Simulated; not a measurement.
Point defect W on the N site (W_N) in the NiAs-type model of WN (P6_3/mmc)

The numbers are results of PBE, PAW (plane waves to 420 eV), not measurements. Set-up: 96-site cell; 4×4×3 shifted k-points; start: the N site; no spin–orbit coupling; finite-size errors of tenths of an eV; the relaxation kept the symmetry of the starting site; flagged in the runs: a host that isn't quite at rest in this cell.

Neighbours after relaxation, in Å: of the W atom: W 2.37, W 2.37, W 2.46, W 2.46, W 2.46, W 2.46, N 2.56, N 2.56 (the shell may go on).

Formation energies E_f are those of the neutral cell. Chemical conditions: N-rich (Δμ(N) = 0.00 eV, Δμ(W) = -0.34 eV; only phases computed here count, gases as isolated molecules at 0 K); W-rich (Δμ(N) = -0.34 eV, Δμ(W) = 0.00 eV; only phases computed here count, gases as isolated molecules at 0 K). Reference phases: N: N2 molecule in a box, W: bcc W.

| charge | moment (μB) | largest move off a lattice site (Å) | E_f, N-rich (eV) | E_f, W-rich (eV) |
|---|---|---|---|---|
| 0 | not spin-polarised | 0.40 | 10.98 | 10.30 |

Flagged in the runs: a host that isn't quite at rest in this cell.

All states together cost very roughly 80 core-minutes.
